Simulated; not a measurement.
Input:

```xyz
10
Lattice="7.9490 0.0000 0.0000 3.9745 6.8841 0.0000 3.9745 -2.2947 6.7819" Properties=species:S:1:pos:R:3 pbc="T T T"
Cs     7.9490     0.0000     5.0587
Cs     7.9490     4.5894     1.7232
Ag     3.9745     2.2947     3.3910
Bi     0.0000     0.0000     0.0000
Br     5.9371     1.1616     1.6929
Br     9.9609     3.4278     5.0890
Br     3.9745     4.5609     1.6929
Br     3.9745     0.0285     5.0890
Br     2.0119     1.1616     1.6929
Br     5.9371     3.4278     5.0890
```

No spin polarisation.

Computed with PBE/PAW, scalar-relativistic without spin-orbit coupling, earlier PAW set. k-mesh 5×5×5 (Γ-centred); smearing 0.05 eV (Fermi–Dirac).

Q: Predict the gap character and pressure.

A: The gap character is indirect, F → L and the pressure (mean of the normal stresses, compression positive) is 0.41 GPa.

With Bi present, leaving out spin-orbit coupling can change the band edges. The cells carry an imposed strain or load. Stability against distortions was not tested. The cell was made from Cs$_{2}$AgBiBr$_{6}$ (space group Fm-3m, No. 225) by this change: biaxial strain −2.05 %, plane normal [111], relaxed out of plane.
